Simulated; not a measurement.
System: Ge (P4₃2₁2, No. 96; start mp-137; another form than the element's usual one). Method: G0W0@PBEsol (hard PAW, contour deformation).

The cell is the one relaxed with PBEsol. Conventional cell: a = 5.9140 Å, b = 5.9140 Å, c = 7.0362 Å, α = 90.00°, β = 90.00°, γ = 90.00°.

The quasiparticle gap at Γ at a fixed k mesh 2×2×2:

```
response cutoff           value (eV)
------------------------  ----------
140 eV, 1701 empty bands       2.007
175 eV, 2377 empty bands       2.017
210 eV, 3124 empty bands       2.021
280 eV, 4810 empty bands       2.026
```

**Question.** Taking the value to converge with the response cutoff E as E^(−3/2), extrapolate from the last two rows.

**Answer.** With y = y∞ + c/w and weights w = 3043 and 4685 for the last two rows, y∞ = (w2 y2 − w1 y1)/(w2 − w1) = (4685 × 2.026 − 3043 × 2.021)/1642 = 2.035 eV, which lies 0.009 beyond the last row. Successive pairs of rows give 2.042, 2.034, 2.035. The limit also hangs on the law assumed, so its last digits aren't firm.

The other settings are not extrapolated, so this is the limit in one setting alone.

The smallest gap on this mesh is 1.13 eV, away from Γ.

Spin–orbit coupling is not included.

Note: filled d or f shells below the valence bands can shift G0W0 gaps through exchange with them, which wasn't tested here.

A start named mp-… is a Materials Project structure, which can be a computed phase never made.
